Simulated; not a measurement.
**Worked sum: formation energy of CuCl (wurtzite, P6₃mc) from the elements**

This concerns the formation energy of CuCl (wurtzite, P6₃mc) from the elements. Reaction: Cu (fcc) + 1/2 Cl2 (gas) → CuCl (wurtzite). A negative value means that the right-hand side lies lower. The value is per atom of the solid.

CuCl (wurtzite, P6₃mc), 4 atoms in the cell; this is a cell from a database of computed structures that this text hasn't matched to a measured one; spin state with PBE: run without spin. Conventional cell: a = b = 3.819 Å, c = 6.321 Å, α = β = 90.00°, γ = 120.00°.

The program with PAW potentials; structures come from PBE relaxations, nuclei static, no net charge. The program runs with its default PAW set. A dispersion term (D3(BJ), or D4 for r2SCAN) was computed beside these levels and is taken off wherever the name lacks it. No Hubbard U is applied.

Total energies of the cells in eV, at zero smearing width. They compare only within one column; the weights balance every element.

| cell | atoms | weight | PBE |
|---|---|---|---|
| CuCl (wurtzite) | 4 | +1 | -15410.85644 |
| Cu (fcc) | 1 | −2 | -6625.17461 |
| Cl2 (gas) | 2 | −1 | -2158.88836 |

PBE: (-15410.85644) − 2 × (-6625.17461) − (-2158.88836) = -1.619 eV; dividing by 4 atoms gives -0.40 eV/atom.

What follows from the PBE value: A formula unit of CuCl has 2 atoms, so it forms with -0.4047 × 2 = -0.809 eV, or -78.1 kJ/mol at 96.485 kJ/mol per eV.
